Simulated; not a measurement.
Structure of amorphous C₆₀N₆ (periodic cell): The frame is taken from the quench, at a set temperature of 300 K (mean kinetic temperature of the stretch 489 K), run with the CHGNet potential and a short-range wall. N atoms were pushed apart under 1.9 Å during the dynamics, to hinder bonds among them. The volume is set by the preparation, not predicted. It is a model cell: composition and starting density were chosen by hand, and all elements were melted together. Levels lie close to the Fermi energy in this frame, and no moments were tried. The stretch lasted under a few ps.

```
C10N
1.0
    8.37998     0.00000     0.00000
    0.00000     8.37998     0.00000
    0.00000     0.00000     8.37998
C N
60 6
Direct
  0.41071   0.29580   0.65319
  0.28940   0.15670   0.16377
  0.10610   0.27583   0.36533
  0.62561   0.55530   0.86591
  0.83236   0.41027   0.73971
  0.52651   0.05307   0.58095
  0.27272   0.54290   0.40051
  0.51462   0.78958   0.99930
  0.24134   0.27925   0.26919
  0.48649   0.34491   0.06877
  0.25278   0.72122   0.34571
  0.88906   0.25087   0.73194
  0.47641   0.64829   0.91292
  0.10530   0.11199   0.45154
  0.38272   0.77660   0.25188
  0.68620   0.80910   0.99523
  0.64474   0.15797   0.64975
  0.35262   0.32670   0.96030
  0.66733   0.43758   0.75838
  0.73867   0.52030   0.31995
  0.24050   0.89876   0.01089
  0.88777   0.67510   0.82465
  0.16764   0.00262   0.73291
  0.32759   0.61660   0.85641
  0.95521   0.82982   0.81730
  0.57349   0.30957   0.68073
  0.83752   0.39074   0.28316
  0.08394   0.92096   0.06733
  0.06110   0.59771   0.60132
  0.08964   0.98346   0.36047
  0.04299   0.26293   0.81507
  0.72970   0.15347   0.16058
  0.98551   0.40208   0.37404
  0.74418   0.66543   0.90783
  0.48165   0.45482   0.20189
  0.94622   0.90572   0.96131
  0.29747   0.41624   0.67682
  0.58956   0.57739   0.26601
  0.80015   0.90703   0.04854
  0.08314   0.42307   0.84482
  0.21606   0.50663   0.56858
  0.96566   0.55056   0.46045
  0.81307   0.61967   0.43889
  0.15037   0.13510   0.85237
  0.53249   0.73399   0.32320
  0.38270   0.85548   0.09503
  0.00080   0.98248   0.21532
  0.55469   0.17607   0.12708
  0.26782   0.89231   0.82788
  0.33489   0.43345   0.28966
  0.26768   0.44671   0.85226
  0.22311   0.08386   0.58394
  0.14495   0.81978   0.42412
  0.82123   0.00352   0.17994
  0.60475   0.79196   0.47074
  0.37800   0.13606   0.58355
  0.96895   0.53649   0.75294
  0.03594   0.89038   0.68473
  0.25863   0.19306   0.98400
  0.07402   0.77687   0.56940
  0.81450   0.28400   0.17619
  0.53177   0.89808   0.56835
  0.43347   0.09112   0.18339
  0.27417   0.74253   0.77729
  0.75335   0.74960   0.50815
  0.80177   0.12413   0.68266
```

Method: PBE-D3(BJ), scalar-relativistic without spin-orbit coupling (plane waves to 420 eV, PAW). Sampling: one k-point at (1/4, 1/4, 1/4); Fermi-Dirac width 0.05 eV; no spin polarisation. One k-point is coarse where levels lie close to the Fermi energy, as here: forces can move by some tenths of an eV/Å on a denser mesh.

### Question
What static pressure (without the ions' kinetic part) does the frame have on this sampling and cutoff?

### Answer
4.05 GPa

### Question
Give the DFT forces beside those of the CHGNet potential, and the mean absolute difference of the components.

### Answer

```csv
atom,Fx,Fy,Fz,Fx CHGNet,Fy CHGNet,Fz CHGNet
C1,0.24,-1.18,-2.36,0.83,-0.56,-1.28
C2,-0.76,-0.44,-1.93,-0.21,-0.02,-1.43
C3,-0.85,-1.00,0.82,-0.48,-0.75,0.90
C4,-2.43,2.70,1.35,-1.26,1.52,0.19
C5,0.09,0.00,-1.40,-0.83,-0.38,-0.34
C6,-1.38,-1.10,1.01,0.29,-1.48,0.18
C7,-0.77,2.62,1.60,-0.46,1.70,0.76
C8,1.59,0.17,-0.34,0.07,-0.19,-0.38
C9,-0.08,2.85,1.41,-0.16,1.75,0.99
C10,1.71,-1.01,-0.40,1.03,-0.37,0.74
C11,0.45,-2.48,0.88,0.53,-2.01,0.84
C12,-0.34,1.01,0.04,-0.53,0.46,0.06
C13,3.27,-1.36,0.77,2.17,-0.81,0.52
C14,1.05,2.11,0.85,1.12,1.56,0.94
C15,-0.91,0.99,-0.90,-0.21,0.58,0.01
C16,-3.81,-3.04,-1.67,-2.48,-2.61,-0.88
C17,3.43,1.05,-0.32,1.30,0.63,0.10
C18,-0.28,0.36,0.63,-0.84,-0.18,0.58
C19,-0.37,-2.81,-1.93,0.79,-1.02,-0.54
C20,-1.80,3.00,0.59,-1.69,2.11,0.08
C21,1.45,-0.81,-0.78,-0.11,-0.70,-0.95
C22,-0.06,0.54,1.15,-0.62,0.31,0.37
C23,-0.02,0.32,-0.43,-0.35,0.15,-0.25
C24,-0.32,-0.14,0.45,-0.28,0.64,0.08
C25,0.12,-0.75,-2.12,-0.07,-0.41,-0.61
C26,1.37,0.96,2.20,0.42,0.03,0.91
C27,1.12,0.24,-0.05,0.31,-0.33,-0.07
C28,-3.07,1.12,0.53,-1.92,0.55,0.33
C29,0.48,-1.04,-1.49,0.92,-0.64,-0.81
C30,-0.59,-1.87,0.48,-0.65,-1.02,-0.57
C31,0.12,-0.99,-0.56,0.65,-0.27,0.19
C32,-0.69,-0.18,0.56,0.56,1.08,0.59
C33,-0.35,1.98,1.25,-0.19,0.93,0.49
C34,1.24,1.44,-0.22,1.14,0.99,-0.36
C35,-2.46,1.26,0.27,-1.03,0.65,-0.53
C36,1.18,-0.31,2.05,1.24,-0.01,1.25
C37,-0.38,0.15,-1.24,-0.89,0.43,-0.33
C38,1.17,-0.36,0.66,0.47,-0.52,0.45
C39,1.78,-0.04,-0.98,1.06,0.55,-0.24
C40,0.85,0.17,0.13,1.63,-0.72,-0.73
C41,0.15,0.74,-2.03,0.44,0.33,-1.35
C42,0.72,-2.73,0.55,0.28,-1.51,-0.01
C43,-0.36,-0.22,-1.72,0.68,-0.67,-0.71
C44,-1.97,3.05,0.50,-0.86,2.90,1.18
C45,1.00,-3.41,-0.02,0.19,-2.04,-0.39
C46,-0.76,-1.48,1.22,0.16,-0.70,0.48
C47,0.32,-0.19,-1.53,0.32,-0.16,-0.95
C48,0.79,0.95,0.19,-0.17,0.80,0.12
C49,-0.74,-2.76,1.63,-0.47,-2.06,2.25
C50,0.65,-0.89,-1.21,0.15,-0.74,-0.40
C51,-0.80,1.72,-0.50,-1.10,1.20,-0.20
C52,-1.87,-0.13,-0.15,0.14,-0.25,-0.88
C53,-0.90,1.33,-0.38,-0.35,0.55,-0.30
C54,1.54,1.85,1.12,0.89,0.50,0.20
C55,-0.44,1.61,0.11,-0.45,0.93,0.01
C56,2.20,3.26,0.82,-0.74,1.86,0.51
C57,-0.83,-1.21,1.15,-0.73,-1.15,0.95
C58,-0.88,-1.13,2.05,0.66,-0.93,0.40
C59,0.12,-1.33,-0.34,0.28,-0.49,-1.04
C60,0.65,-0.02,-0.45,-0.14,0.60,0.36
N61,-0.64,-1.47,-0.25,-0.82,-1.02,-0.42
N62,-0.23,-1.09,-2.13,0.33,-0.02,-0.86
N63,1.96,0.29,-0.06,0.91,-0.02,0.07
N64,-0.29,0.24,0.58,-0.24,-0.10,-0.18
N65,0.94,-1.70,0.21,-0.09,-0.42,-0.22
N66,-1.31,0.57,0.05,-0.58,1.01,0.14
```
(forces in eV/Å)
Mean absolute difference 0.632 eV/Å against an r.m.s. DFT component of 1.35 eV/Å.
